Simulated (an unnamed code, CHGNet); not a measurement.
How well does each level of theory give the cohesive energy of rutile MgH2?

Reference value: 2.26 ± 0.003 eV/atom (measured, 0 K, zero-point energy not removed; as tabulated in Pozzo and Alfè (2008), arXiv:0801.2865).

| level (code) | value (eV/atom) | cell (Å³/atom) | difference (eV/atom) |
|---|---|---|---|
| CHGNet 0.3.0 | 2.40 | 10.17 | +0.14 |
| LDA (unnamed code) | 2.53 | 9.72 | +0.27 |
| PBE (unnamed code) | 2.19 | 10.25 | -0.07 |
| PBEsol (unnamed code) | 2.32 | 10.04 | +0.06 |
| r²SCAN (unnamed code) | 2.39 | 10.04 | +0.13 |
| HSE06 (unnamed code) | 2.24 | 10.06 | -0.02 |
| PBE0 (unnamed code) | 2.24 | 10.06 | -0.02 |

Leaving aside CHGNet 0.3.0 (doubt noted below): Once the reference is moved by up to 0.10 eV/atom (a margin picked here for doubts on the reference and the settings, too small to cover the zero-point motion of a hydride) and values within 0.03 eV/atom count as equal, the nearest can be HSE06 (-0.02 eV/atom), PBE0 (-0.02 eV/atom), PBEsol (+0.06 eV/atom), PBE (-0.07 eV/atom) or r²SCAN (+0.13 eV/atom). Within 0.5 eV/atom: LDA, PBE, PBEsol, r²SCAN, HSE06, PBE0.

The computed values are for a static lattice, while the measured one includes zero-point motion, which is large for light hydrogen and lowers the cohesive energy. A static reference would lie clearly higher than 2.26 eV/atom: HSE06, PBE0 and PBE would then fall further short, and r²SCAN would come nearer. The small differences of HSE06 and PBE0 are thus no proof of accuracy.  CHGNet 0.3.0: free atoms can lie outside what these potentials were trained on. CHGNet 0.3.0: the energies of CHGNet 0.3.0 can hold anion corrections fitted to measured formation enthalpies. Each level is taken at its own relaxed cell. Cutoffs and k meshes differ between the levels. The unnamed code's density-functional and Hartree–Fock values are scalar-relativistic unless marked +SOC, with PAW data made under PBE.

Machine-learned potentials (CHGNet 0.3.0) are trained on DFT data: a solid inside that data is no test of them.

Differences are worked out from the printed values.

The unnamed code is a quantum-chemistry and plane-wave program.
